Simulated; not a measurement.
# Short convergence ladders for a (110) slab of AuZn (cut from a parent of space group no. 221; 10 atoms in the cell)

```xyz
10
Lattice="3.1406 0.0000 0.0000 0.0000 4.4414 0.0000 0.0000 0.0000 22.8828" Properties=species:S:1:pos:R:3 pbc="T T T"
Zn     1.5703     2.2207     7.0000
Au     0.0000     0.0000     7.0000
Zn     1.5703     0.0000     9.2207
Au     0.0000     2.2207     9.2207
Zn     1.5703     2.2207    11.4414
Au     0.0000     0.0000    11.4414
Zn     1.5703     0.0000    13.6621
Au     0.0000     2.2207    13.6621
Zn     1.5703     2.2207    15.8828
Au     0.0000     0.0000    15.8828
```

Base method: PBE (plane waves, PAW).

Base settings: basis.ecutwfc = 30.9 Ry; kpoints.mp_grid.grid = 5 4 1; hamiltonian.xc = pbe; hamiltonian.pseudopotentials = {kind: paw} (the program's default PAW files); scf.occupations.method = fermi_dirac; scf.occupations.width = 0.0073 Ry.

The count of work is k-points × plane waves × bands × iterations; it is no time. Core times come from one kind of shared machine, to one figure; runs under 30 s give none.

**The vacuum**

The mesh stays at the base's, so the ladder's end is converged at best in this setting alone.

Only quantities that move along the ladder and can be compared are tabulated.

```tsv
vacuum between outermost atoms (Å)	free energy less the last step's (meV/atom)	largest difference of a force vector from the last step's (eV/Å)	count of work / last
3.0	-56.02	0.361	0.39
4.0	-18.55	0.177	0.38
5.0	-6.74	0.042	0.41
6.0	-2.42	0.013	0.38
7.0	-0.82	0.004	0.41
8.0	-0.26	0.001	0.43
10.0	-0.02	0.000	0.48
12.0	0.00	0.000	0.54
14.0	-0.01	0.000	0.67
17.0	0.00	0.000	0.66
20.0	0.00	0.000	0.85
25.0	0.00	0.000	0.87
30.0	0.00	0.000	1.0
```

Smallest vacuum between outermost atoms (Å) that holds the free energy within 0.5 meV/atom of the last step, with all finer ones: 8.0, at 0.43 of the last step's count of work; the step before is off by 0.82 meV/atom.

Smallest vacuum between outermost atoms (Å) that holds the forces within 0.01 eV/Å of the last step, with all finer ones: 7.0, at 0.41 of the last step's count of work; the step before is off by 0.013 eV/Å.

**The k-point mesh**

Only quantities that move along the ladder and can be compared are tabulated.

```tsv
kpoints.mp_grid.grid	free energy less the last step's (meV/atom)	largest difference of a force vector from the last step's (eV/Å)	count of work / last	core time / last (rough)
2 2 1	140.02	0.603	0.045	–
3 2 1	-53.57	0.394	0.037	–
4 3 1	-6.33	0.077	0.049	–
5 4 1	5.72	0.043	0.073	–
6 4 1	6.17	0.069	0.098	–
7 5 1	-1.83	0.079	0.098	–
8 6 1	4.65	0.021	0.16	0.3
9 6 1	-3.66	0.029	0.16	–
10 8 1	1.16	0.016	0.21	0.3
12 9 1	0.89	0.014	0.25	0.2
14 10 1	0.76	0.005	0.34	0.4
17 12 1	0.20	0.004	0.45	0.4
20 14 1	0.23	0.005	0.63	0.7
23 16 1	-0.06	0.001	0.77	1
27 19 1	0.00	0.000	1.0	1
```

Coarsest kpoints.mp_grid.grid that holds the forces within 0.01 eV/Å of the last step, with all finer ones: 14 10 1, at 0.34 of the last step's count of work and about 0.4 of the last step's time; the step before is off by 0.014 eV/Å.

Coarsest kpoints.mp_grid.grid that holds the free energy within 0.5 meV/atom of the last step, with all finer ones: 17 12 1, at about 0.4 of the last step's time; the step before is off by 0.76 meV/atom.

Two neighbours can agree and both be off: 5 4 1 and 6 4 1 differ by 0.45 meV/atom in the free energy, yet lie 5.72 and 6.17 meV/atom from the last step.

**The plane-wave cutoff**

The mesh stays at the base's, so the ladder's end is converged at best in this setting alone.

Only quantities that move along the ladder and can be compared are tabulated.

```csv
basis.ecutwfc,free energy less the last step's (meV/atom),largest difference of a force vector from the last step's (eV/Å),count of work / last
15.4 Ry,5760.60,0.101,0.16
18.4 Ry,1218.64,0.199,0.18
21.7 Ry,140.29,0.039,0.24
26.1 Ry,6.45,0.007,0.27
30.9 Ry,2.00,0.001,0.40
37.1 Ry,0.31,0.000,0.53
46.3 Ry,0.09,0.000,0.74
61.7 Ry,0.00,0.000,1.0
```

Coarsest basis.ecutwfc that holds the free energy within 1 meV/atom of the last step, with all finer ones: 37.1 Ry; the step before is off by 2.0 meV/atom.

Coarsest basis.ecutwfc that holds the forces within 0.005 eV/Å of the last step, with all finer ones: 30.9 Ry, at 0.40 of the last step's count of work; the step before is off by 0.007 eV/Å.

On the base run: the starting cell has typed, rounded lattice constants, without a prior relaxation at this level. The slab is cut from that crystal, and its faces are unrelaxed. Its lattice was rescaled by up to half a per cent. Without a gap this mesh is coarse (it stands for a supercell whose shortest in-plane vector is 16 Å).

Left out of this page: 1 run of the series outside the window shown, repeating another row's setting, or not comparable.

Keys are those of the program.
